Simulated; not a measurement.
Take ScF3 in the ReO3 type structure (space group Pm-3m, No. 221; a = 4.020 Å) as the base. Axes: x, y, z lie along the cube axes.

Now apply this change: the cell is stretched by 5.93 % along y with no lateral relaxation, atoms relaxed at fixed cell.

Levels (PAW): PBEsol (420 eV, scalar-relativistic without spin-orbit coupling); r2SCAN (500 eV, no spin-orbit coupling); HSE06 (420 eV, no spin-orbit coupling).

At the geometry relaxed with PBEsol, these levels gave the following band gaps, in shuffled order: (a) 6.51 eV, (b) 5.77 eV, (c) 8.31 eV.

Problem. Match each gap to its level.

Solution. (a) r2SCAN; (b) PBEsol; (c) HSE06.

Single points use the geometry relaxed with PBEsol. The hybrid gap comes from the SCF mesh plus the semilocal run's edge points and a few special points and is an upper bound. The cells carry an imposed strain or load. Stability against distortions was not tested. The base started in R32 and relaxed to Pm-3m at this level. The final runs are not spin-polarised.
